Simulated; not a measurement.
A structure of (GaN)9/(TaN)11 rock salt (001) superlattice on TaN (GaN and TaN held in this type, which need not be the stable form) off equilibrium:

```yaml
crystal:
  lattice:
    - [3.12506, 0.00000, 0.00000]
    - [0.00000, 3.12506, 0.00000]
    - [0.00000, 0.00000, 42.98436]
  atoms:
    - { symbol: Ga, position: [0.00000, 0.00000, 0.00000] }
    - { symbol: N, position: [0.50000, 0.50000, 0.00000] }
    - { symbol: Ga, position: [0.50000, 0.50000, 0.04837] }
    - { symbol: N, position: [0.00000, 0.00000, 0.04837] }
    - { symbol: Ga, position: [0.00000, 0.00000, 0.09674] }
    - { symbol: N, position: [0.50000, 0.50000, 0.09674] }
    - { symbol: Ga, position: [0.50000, 0.50000, 0.14511] }
    - { symbol: N, position: [0.00000, 0.00000, 0.14511] }
    - { symbol: Ga, position: [0.00000, 0.00000, 0.19348] }
    - { symbol: N, position: [0.50000, 0.50000, 0.19348] }
    - { symbol: Ga, position: [0.50000, 0.50000, 0.24186] }
    - { symbol: N, position: [0.00000, 0.00000, 0.24186] }
    - { symbol: Ga, position: [0.00000, 0.00000, 0.29023] }
    - { symbol: N, position: [0.50000, 0.50000, 0.29023] }
    - { symbol: Ga, position: [0.50000, 0.50000, 0.33860] }
    - { symbol: N, position: [0.00000, 0.00000, 0.33860] }
    - { symbol: Ga, position: [0.00000, 0.00000, 0.38697] }
    - { symbol: N, position: [0.50000, 0.50000, 0.38697] }
    - { symbol: Ta, position: [0.50000, 0.50000, 0.43682] }
    - { symbol: N, position: [0.00000, 0.00000, 0.43682] }
    - { symbol: Ta, position: [0.00000, 0.00000, 0.48815] }
    - { symbol: N, position: [0.50000, 0.50000, 0.48815] }
    - { symbol: Ta, position: [0.50000, 0.50000, 0.53949] }
    - { symbol: N, position: [0.00000, 0.00000, 0.53949] }
    - { symbol: Ta, position: [0.00000, 0.00000, 0.59082] }
    - { symbol: N, position: [0.50000, 0.50000, 0.59082] }
    - { symbol: Ta, position: [0.50000, 0.50000, 0.64215] }
    - { symbol: N, position: [0.00000, 0.00000, 0.64215] }
    - { symbol: Ta, position: [0.00000, 0.00000, 0.69348] }
    - { symbol: N, position: [0.50000, 0.50000, 0.69348] }
    - { symbol: Ta, position: [0.50000, 0.50000, 0.74482] }
    - { symbol: N, position: [0.00000, 0.00000, 0.74482] }
    - { symbol: Ta, position: [0.00000, 0.00000, 0.79615] }
    - { symbol: N, position: [0.50000, 0.50000, 0.79615] }
    - { symbol: Ta, position: [0.50000, 0.50000, 0.84748] }
    - { symbol: N, position: [0.00000, 0.00000, 0.84748] }
    - { symbol: Ta, position: [0.00000, 0.00000, 0.89882] }
    - { symbol: N, position: [0.50000, 0.50000, 0.89882] }
    - { symbol: Ta, position: [0.50000, 0.50000, 0.95015] }
    - { symbol: N, position: [0.00000, 0.00000, 0.95015] }
```

Method: PBE (plane waves to 420 eV, PAW). No spin–orbit coupling; the runs are not spin-polarised. Its k-point mesh 12×12×1, Fermi–Dirac width 0.05 eV.

What forces act on the atoms (eV/Å, in the order given), and what is the pressure?


```tsv
atom	Fx	Fy	Fz
Ga1	0.000	0.000	1.317
N2	0.000	0.000	-0.595
Ga3	0.000	0.000	0.762
N4	0.000	0.000	-0.562
Ga5	0.000	0.000	0.492
N6	0.000	0.000	-0.506
Ga7	0.000	0.000	0.207
N8	0.000	0.000	-0.136
Ga9	0.000	0.000	0.000
N10	0.000	0.000	0.000
Ga11	0.000	0.000	-0.207
N12	0.000	0.000	0.136
Ga13	0.000	0.000	-0.492
N14	0.000	0.000	0.506
Ga15	0.000	0.000	-0.762
N16	0.000	0.000	0.562
Ga17	0.000	0.000	-1.317
N18	0.000	0.000	0.595
Ta19	0.000	0.000	1.814
N20	0.000	0.000	-1.145
Ta21	0.000	0.000	-0.431
N22	0.000	0.000	0.552
Ta23	0.000	0.000	0.121
N24	0.000	0.000	-0.042
Ta25	0.000	0.000	-0.079
N26	0.000	0.000	0.063
Ta27	0.000	0.000	0.049
N28	0.000	0.000	-0.020
Ta29	0.000	0.000	0.000
N30	0.000	0.000	0.000
Ta31	0.000	0.000	-0.049
N32	0.000	0.000	0.020
Ta33	0.000	0.000	0.079
N34	0.000	0.000	-0.063
Ta35	0.000	0.000	-0.121
N36	0.000	0.000	0.042
Ta37	0.000	0.000	0.431
N38	0.000	0.000	-0.552
Ta39	0.000	0.000	-1.814
N40	0.000	0.000	1.145
```

Pressure: -1.70 GPa.
